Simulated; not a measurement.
Consider a 16-atom cell of (Pb,Sn)Se started in the rock salt structure, site fractions Pb 0.125, Sn 0.875, short-range order -0.14 among the nearest mixed sites of the first mixed sublattice (0 is random, a negative value favours unlike neighbours), space group P1 at the end. Its start:

```xyz
16
Lattice="-0.0002 6.0794 6.0797 6.0796 -0.0002 6.0797 6.0796 6.0794 -0.0002" Properties=species:S:1:pos:R:3 pbc="T T T"
Sn    -0.0212    -0.0307    -0.0220
Sn     3.0204     3.0281     0.0083
Pb     3.0528     0.0256     3.0654
Sn     6.1119     3.0666     3.0509
Sn    -0.0091     3.0089     3.0055
Sn     3.0110     6.0476     3.0266
Sn     3.0287     3.0538     6.0957
Sn     6.0943     6.1093     6.1023
Se     3.0626     3.0765     3.0441
Se     6.0562     6.0669     3.0103
Se     6.0467     3.0066     6.0604
Se     9.1060     6.0758     6.1102
Se     3.0672     6.1167     6.0982
Se     6.1015     9.1357     6.0731
Se     6.0858     6.0477     9.0896
Se     9.0939     9.0739     9.1032
```

The mixing enthalpy is taken against the end members in the rock salt type (which need not be the stable form of SnSe), relaxed in the same cell and mesh, with SnSe held in the symmetric form, which may not be a minimum.

Values marked by level come from PBE (plane waves to 420 eV, PAW); PBE with spin-orbit coupling (plane waves to 420 eV, PAW). Geometries and values that name no level are of the first. Values not marked SOC have no spin–orbit coupling. Its k-point mesh 4×4×4, Fermi–Dirac width 0.01 eV.

```tsv
end member	weight	volume per atom (Å³)
PbSe	0.125	30.12
SnSe	0.875	27.82
```

Predict the alloy's volume, bond lengths, mixing enthalpy and gap.


- volume per atom = 28.25 Å³
- Se–Sn bonds (within 1.22 times the sum of covalent radii) = 3.019 Å on average, from 2.922 to 3.154 (35; the cutoff leaves out the longest Sn–Se contacts of the sixfold shells, so the full shells' average and upper end are larger)
- Pb–Se bonds (within 1.22 times the sum of covalent radii) = 3.079 Å on average, from 3.027 to 3.128 (6)
- mixing enthalpy per site of the mixed sublattice = 3 meV
- departure of the mean lattice parameter from Vegard's line = +0.2 %
- PBE gap over the mesh and listed points off it = 0.31 eV (an upper bound, since the band edges may lie between the sampled points)
- PBE+SOC gap over the mesh and listed points off it = 0.16 eV (also an upper bound; on the mesh alone it is 0.32 eV, against 0.31 eV without SOC, so the difference between the two gaps listed here isn't a measure of the spin–orbit effect)
